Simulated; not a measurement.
**BAs, response to strain**

Base system: BAs in the zinc blende structure (space group F-43m, No. 216).

```
BAs
1.0
    0.00000     2.40463     2.40463
    2.40463     0.00000     2.40463
    2.40463     2.40463     0.00000
B As
1 1
Cartesian
  0.00000   0.00000   0.00000
  1.20232   1.20232   1.20232
```

Cartesian axes are those of the cell as printed.

Strains are applied to the cell and any free atomic positions relax.

The values are results of DFT with PBE, PAW potentials and a 420 eV plane-wave cutoff, no spin-orbit coupling, not measurements.

Notes on the quantities. energy relative to the base: free energy F.

| uniaxial strain ε_zz (%) | energy relative to the base (meV/atom) |
|---|---|
| 0 | 0.0 |
| 0.5 | 0.3 |
| 1 | 1.2 |
| 1.5 | 2.6 |
| 2 | ? |
| 2.5 | 7.1 |
| 3 | 10.2 |

### Question
Fit ΔE = Aε² + Bε³ (ε in %) to the rows shown and predict the withheld row.

### Answer
Least squares on the printed values gives A = 1.18 and B = -0.016 meV/atom (largest residual 0.0 meV/atom); this predicts 4.6 meV/atom, and the run gives 4.6 meV/atom, in agreement.

Whether these cells are dynamically stable was not tested.
